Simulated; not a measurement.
Functionals compared on OH on the 1x1 (111) surface of fcc Ag, one in a 2x2 cell, started at the site 'hollow Ag-Ag-Ag over Ag at depth 2.4 Å', in the program (plane waves, PAW). The structure was relaxed with PBE; the other rows are single points on it, each with its references at the same level. Cutoff 420 eV (500 eV for r2SCAN).

Set-up: 18 atoms, 7.1 Å thick at the start under the adsorbate (thin: gaps and levels are the slab's own); mesh 6x6x1; 0.1 eV smearing; dipole correction on; 8 atoms held, the rest relaxed; no symmetry held; spin-polarised, no spin-orbit, no U, no dispersion correction. The starting moment vanished. At the end it is bonded to 3 Ag. In PBE this state lies 0.03 eV over the lowest of the starts that converged ('top Ag'). These notes are the PBE run's. r2SCAN: The program's check for a lower electronic state was not made. Adsorption energies are against H2O(g) − ½ H2(g). A negative adsorption energy means that the adsorbate is more stable on the surface than in its reference.

```json
[
 {"functional": "PBE", "adsorption energy (eV)": "0.73", "work function of the top face (eV)": "3.96", "change of the work function (eV)": "-0.48", "magnetic moment of the cell (μB)": "0.00", "rough cost of the single point": "–"},
 {"functional": "RPBE", "adsorption energy (eV)": "0.91", "work function of the top face (eV)": "3.81", "change of the work function (eV)": "-0.43", "magnetic moment of the cell (μB)": "0.00", "rough cost of the single point": "around 8 core-minutes (rough)"},
 {"functional": "r2SCAN", "adsorption energy (eV)": "0.43", "work function of the top face (eV)": "3.93", "change of the work function (eV)": "-0.47", "magnetic moment of the cell (μB)": "0.00", "rough cost of the single point": "very roughly 18 core-minutes"}
]
```

The program is a quantum-chemistry and plane-wave code.
